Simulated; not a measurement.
Consider interstitial Cu in CaCl2 (P4_2/mnm), charge state +1. The step: a direct jump of one Cu atom; the atom moves 2.08 Å along (0.00, 0.00, -0.50) of the unit cell; the moving atom starts with neighbours 4 Cl at 2.37 Å and ends with 3 Cl at 2.36, Cl at 2.37 Å. A PBE band (plane-wave PAW, the Γ point alone, 72 host sites, 48 SCF runs with any check of the saddle's order, static, no finite-size correction) gives a forward barrier of 0.10 eV. The program found a first-order saddle point. The charge state is imposed; whether it is stable for some Fermi level was not computed. Sites that were not tried may lie lower.

Single points at the band's start and saddle point can refine it. Rough cost of one point, in units of the band's mean SCF on the same machine:

```json
[
 {"Level": "PBE, a 2×2×2 k-point mesh shifted by half a step", "Cost of one point": "about 8"},
 {"Level": "r2SCAN at 500 eV, the Γ point alone", "Cost of one point": "about 3"}
]
```

Q: Which of these move the barrier by more than 0.1 eV, and how far does each move it?

A: Not one does. PBE, a 2×2×2 k-point mesh shifted by half a step: 0.00 eV; r2SCAN at 500 eV, the Γ point alone: +0.02 eV. Each functional is compared with PBE at the same k-points.

The program is a code for electronic structure.
